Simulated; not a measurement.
A self-consistent single point of YCo₅ (P1, 6 atoms in the cell) with the unnamed code.

Method: PBEsol, PAW files made with PBE (plane waves; the unnamed code).

The change in words: atoms moved at random. Reference geometry:
```
CELL_PARAMETERS angstrom
      4.92756     0.00000     0.00000
     -2.46378     4.26739     0.00000
      0.00000     0.00000     3.96074
ATOMIC_POSITIONS crystal
  Y  0.00000 0.00000 0.00000
  Co 0.33333 0.66667 0.00000
  Co 0.66667 0.33333 0.00000
  Co 0.50000 0.00000 0.50000
  Co 0.50000 0.50000 0.50000
  Co 0.00000 0.50000 0.50000
```
Moments meant for the start (each program seeds them in its own way; μB, in the order of the atoms Y Co Co Co Co Co): 0.0 3.0 3.0 3.0 3.0 3.0.

Reference input (self-consistent single point, DFT, PBEsol, plane waves, PAW files made with PBE): kpoints.mp_grid.grid = 5 5 6; hamiltonian.xc = pbesol; hamiltonian.pseudopotentials = {kind: paw} (the program's default PAW files); magnetization.spin_polarized = true; scf.occupations.method = fermi_dirac; scf.occupations.width = 0.1 eV. This run's input differs from it in these lines:

Unnamed-code input:
```diff
@@ -7,8 +7,8 @@
   atoms:
-    - { symbol: Y, position: [0.000000, 0.000000, 0.000000] }
-    - { symbol: Co, position: [0.333333, 0.666667, 0.000000], spin: 3.0 }
-    - { symbol: Co, position: [0.666667, 0.333333, 0.000000], spin: 3.0 }
-    - { symbol: Co, position: [0.500000, 0.000000, 0.500000], spin: 3.0 }
-    - { symbol: Co, position: [0.500000, 0.500000, 0.500000], spin: 3.0 }
-    - { symbol: Co, position: [0.000000, 0.500000, 0.500000], spin: 3.0 }
+    - { symbol: Y, position: [0.007645, 0.004332, 0.002452] }
+    - { symbol: Co, position: [0.323241, 0.662020, 0.002428], spin: 3.0 }
+    - { symbol: Co, position: [0.662287, 0.333190, -0.002918], spin: 3.0 }
+    - { symbol: Co, position: [0.504674, -0.001812, 0.508242], spin: 3.0 }
+    - { symbol: Co, position: [0.495989, 0.490601, 0.489411], spin: 3.0 }
+    - { symbol: Co, position: [0.006164, 0.511669, 0.500385], spin: 3.0 }
 kpoints:
```

Output (repeated stretches shortened):

```
SCF iter   1: F=—  HF=-29263.614130 eV  |F-HF|=—  |Δ(HF+E_count)|=         —  Δρ=1.77e-1 (↑1.77e-1 ↓4.67e-2)  dr2=1.52e1  dr2_m=8.15e0  M=8.786 μB ∫|m|=9.730 μB  β_m=0.30  ethr=3.10e-3  ⟨swp⟩=5.5  Hψ=32510  notcnv=0  defer=82
Mixer restart at iter 1: flushing history
all-band conjugate gradients solve this SCF's bands
preconditioner: auto → Kerker (q_TF=auto, 2.794 Å⁻¹)
   [... lines left out ...]
SCF iter  16: F=—  HF=-29260.633015 eV  |F-HF|=—  |Δ(HF+E_count)|=   1.11e-8  Δρ=5.51e-6 (↑2.16e-6 ↓5.51e-6)  dr2=2.77e-8  dr2_m=5.93e-9  M=7.133 μB ∫|m|=8.503 μB  β_m=0.83  ethr=2.73e-10  ⟨swp⟩=2.0  Hψ=13416  notcnv=0  defer=1023
SCF iter  17: F=-29260.633015 eV  HF=-29260.633015 eV  |F-HF|=3.52e-8  |Δ(HF+E_count)|=   6.05e-9  Δρ=5.92e-6 (↑1.52e-6 ↓5.92e-6)  dr2=4.02e-8  dr2_m=4.85e-9  M=7.133 μB ∫|m|=8.503 μB  ethr=2.89e-11  ⟨swp⟩=7.4  Hψ=42277  notcnv=0
SCF 1 converged in 17 iterations: F = -29260.633015 eV  dr2 = 4.02e-8
Magnetization: 7.1327 μB (51.5663 up, 44.4337 down)
Absolute magnetization: 8.5081 μB (∫|ρ↑−ρ↓|, with the PAW one-centre terms)
Spin contamination: 0.2629 ħ² per cell (⟨S²⟩ above its minimum at these occupations)
Per-site moments (μB) at R_I (Å): [(-0.15968089643423222, 1.1524034497696676), (1.533229480869744, 0.9867605846172877), (1.540202270701141, 0.9857953113353981), (1.5734830693896973, 0.9929890285744841), (1.5689791776708208, 0.9857953113353981), [...]
Free energy (F): -29260.633015 eV
Internal energy: -29260.335371 eV  (E = F + TS)
E sigma→0 (E₀):  -29260.484193 eV
Entropy (-TS):   -0.297644 eV (-49.607 meV/atom)
Fermi energy:    15.655914 eV
--- Forces (eV/Å), atoms counted from 1 ---
  atom   1  Y     -0.38005192    -0.18385074    -0.03358898
   [... lines left out ...]
  atom   6  Co    -0.08610938    -0.31140590     0.00099582
--- Stress (GPa, compression-positive) ---
       -7.228358      -0.066756      -0.048406
       -0.066756      -7.032226       0.022781
       -0.048406       0.022781      -8.612097
  P = ⅓ Tr σ = -7.6242 GPa (-76.242 kbar)
  The stress holds the Pulay correction. Without it, at fixed plane waves, as pw.x and ABINIT print it: P = -7.7180 GPa
```

The run converged in 17 iterations. Against the reference run the free energy rises by 6.5 meV/atom, the pressure goes from -7.82 to -7.62 GPa, the largest force goes from 0.000 to 0.424 eV/Å and the size of the net moment stays at 1.19 μB/atom.

The starting cell comes from a database of computed structures (which also holds hypothetical and non-ambient phases and stackings), without a prior relaxation at this level. For this run, on top of that: atoms moved at random. The magnetic order is the one reached from the typed start; others were not searched systematically. With a pressure of about -8 GPa the cell is away from its equilibrium volume at this level. The unnamed code's pressure includes its estimate of the finite-basis (Pulay) stress.

Cost on one core of a shared machine: roughly 90 s.
